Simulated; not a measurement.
# How far to go with the k-point mesh: the (001) slab of ZrC (cut from a parent of space group no. 225; 8 atoms in the cell)

```
ZrC
1.0
    3.33337     0.00000     0.00000
   -3.33337     3.33337     0.00000
    0.00000     0.00000    21.07120
C Zr
4 4
Direct
  0.00000   0.50000   0.44407
  0.00000   0.00000   0.33221
  0.00000   0.50000   0.66779
  0.00000   0.00000   0.55593
  0.00000   0.00000   0.44407
  0.00000   0.50000   0.33221
  0.00000   0.00000   0.66779
  0.00000   0.50000   0.55593
```

Computed with PBE, PAW files (plane waves).

Base settings: basis.ecutwfc = 420 eV; kpoints.mp_grid.grid = 13 13 1; hamiltonian.xc = pbe; hamiltonian.pseudopotentials = {kind: paw} (the program's default PAW files); scf.occupations.method = fermi_dirac; scf.occupations.width = 0.1 eV.

Only quantities that move along the ladder and can be compared are tabulated.

The count of work is k-points × plane waves × bands × iterations; it is no time. Core times come from one kind of shared machine, to one figure; runs under 30 s give none.

The starting cell has typed, rounded lattice constants, without a prior relaxation at this level. The slab is cut from that crystal, and its faces are unrelaxed. Its lattice was rescaled by up to half a per cent. Spin polarisation is off, though cut faces can carry moments; the slab shows no gap. In the base run, forces exceed 1 eV/Å.

| kpoints.mp_grid.grid | free energy less the last step's (meV/atom) | largest difference of a force vector from the last step's (eV/Å) | count of work / last | core time / last (rough) |
|---|---|---|---|---|
| 3 3 1 | 25.72 | 0.310 | 0.016 | – |
| 4 4 1 | 6.50 | 0.090 | 0.029 | – |
| 5 5 1 | -1.89 | 0.033 | 0.032 | – |
| 6 6 1 | -0.18 | 0.021 | 0.053 | – |
| 7 7 1 | 0.46 | 0.028 | 0.053 | – |
| 9 9 1 | 0.43 | 0.014 | 0.079 | – |
| 10 10 1 | 0.05 | 0.017 | 0.11 | – |
| 12 12 1 | -0.10 | 0.006 | 0.15 | 0.2 |
| 13 13 1 | 0.00 | 0.001 | 0.15 | – |
| 14 14 1 | 0.05 | 0.002 | 0.19 | 0.2 |
| 16 16 1 | 0.08 | 0.001 | 0.24 | 0.3 |
| 19 19 1 | -0.02 | 0.001 | 0.27 | 0.3 |
| 22 22 1 | -0.01 | 0.001 | 0.38 | 0.4 |
| 26 26 1 | 0.00 | 0.000 | 0.55 | 0.6 |
| 30 30 1 | 0.00 | 0.000 | 0.72 | 0.8 |
| 36 36 1 | 0.00 | 0.000 | 1.0 | 1 |

Coarsest kpoints.mp_grid.grid that holds the forces within 0.005 eV/Å of the last step, with all finer ones: 13 13 1, at 0.15 of the last step's count of work; the step before is off by 0.006 eV/Å.

Coarsest kpoints.mp_grid.grid that holds the free energy within 5 meV/atom of the last step, with all finer ones: 5 5 1, at 0.032 of the last step's count of work; the step before is off by 6.5 meV/atom.

Keys are those of the program.
